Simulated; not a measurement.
Base system: TiB2 (space group P6/mmm, No. 191).

```
CELL_PARAMETERS angstrom
      3.01738     0.00000     0.00000
     -1.50869     2.61313     0.00000
      0.00000     0.00000     3.18507
ATOMIC_POSITIONS crystal
  Ti 0.00000 0.00000 0.00000
  B  0.66667 0.33333 0.50000
  B  0.33333 0.66667 0.50000
```

All numbers come from Kohn–Sham DFT with the PBEsol functional, run with PAW and 420 eV plane waves, spin-orbit coupling left out.

Before the change:

| Item | Result |
|---|---|
| Pressure | 0.0 GPa |
| Band gap | zero |

One thing is altered: the cell is scaled by 1.0250 in all directions, atoms relaxed at fixed cell.

### Question
Estimate the effect on the energy relative to the base, pressure and band gap.

### Answer
The energy increases by 37 meV/atom; the pressure (mean of the normal stresses, compression positive) goes from zero to -17.2 GPa; the band gap stays zero.

A case with no gap was solved on a k-mesh chosen for an insulator, which is coarse for it. The cells carry an imposed strain or load. No phonon test of stability was made. The final runs are not spin-polarised.
